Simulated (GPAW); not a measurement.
Short convergence ladders for Li (Im-3m, 1 atom in the cell)

```xyz
1
Lattice="-1.7502 1.7502 1.7502 1.7502 -1.7502 1.7502 1.7502 1.7502 -1.7502" Properties=species:S:1:pos:R:3 pbc="T T T"
Li     0.0000     0.0000     0.0000
```

Base method: PBEsol, LCAO dzp, GPAW PAW datasets PBEsol (made by gpaw-setup) run with GPAW 25.7.0.

Base settings: mode = lcao; h = 0.2 Å; basis = dzp; xc = PBEsol; kpts = 5 5 5; mesh shift (steps) = 0 0 0; occupations.name = methfessel-paxton; occupations.width = 0.1 eV; occupations.order = 0; convergence.density = 1e-05 e/electron.

**The real-space grid spacing h**

The second cell is the first with its lattice scaled by 0.98.

The mesh stays at the base's, so the ladder's end is converged at best in this setting alone.

Only quantities that move along the ladder and can be compared are tabulated.

```tsv
h	free energy less the last step's (meV/atom)	energy of the compressed cell less the first (meV/atom)
0.258 Å	4.63	-5.93
0.183 Å	0.38	-5.53
0.141 Å	0.04	-5.53
0.129 Å	0.00	-5.54
```

Coarsest h that holds the free energy within 0.5 meV/atom of the last step, with all finer ones: 0.183 Å; the step before is off by 4.6 meV/atom.

Coarsest h that holds the energy of the compressed cell less the first within 0.2 meV/atom of the last step, with all finer ones: 0.183 Å; the step before is off by 0.39 meV/atom.

The energy difference between the two cells stays within 1 meV/atom of the last step's from 0.258 Å on, the total only from 0.183 Å on: much of the error is common to both cells and cancels.

**The setting basis**

Moved along: basis.

The second cell is the first with its lattice scaled by 0.98.

The mesh stays at the base's, so the ladder's end is converged at best in this setting alone.

The sets are ordered by size and need not be nested.

Only quantities that move along the ladder and can be compared are tabulated.

```tsv
basis (functions)	free energy less the last step's (meV/atom)	energy of the compressed cell less the first (meV/atom)
sz(dzp) (1)	565.86	22.73
dz(dzp) (2)	399.30	24.03
szp(dzp) (4)	60.71	0.61
dzp (5)	0.00	-5.53
```

Coarsest basis (functions) that holds the energy of the compressed cell less the first within 2 meV/atom: not settled: the last two steps still differ by 6.1 meV/atom, over half the tolerance, so the ladder does not show it.

Coarsest basis (functions) that holds the free energy within 5 meV/atom: not settled: the last two steps still differ by 61 meV/atom, over half the tolerance, so the ladder does not show it.

On the base run: the starting cell has typed, rounded lattice constants, without a prior relaxation at this level. Its lattice was rescaled by up to half a per cent. Values carry the incompleteness of an atom-centred basis. Without a gap this mesh is coarse (it stands for a supercell whose shortest vector is 15 Å).

Left out of this page: 12 runs of the series outside the window shown, repeating another row's setting, or not comparable.
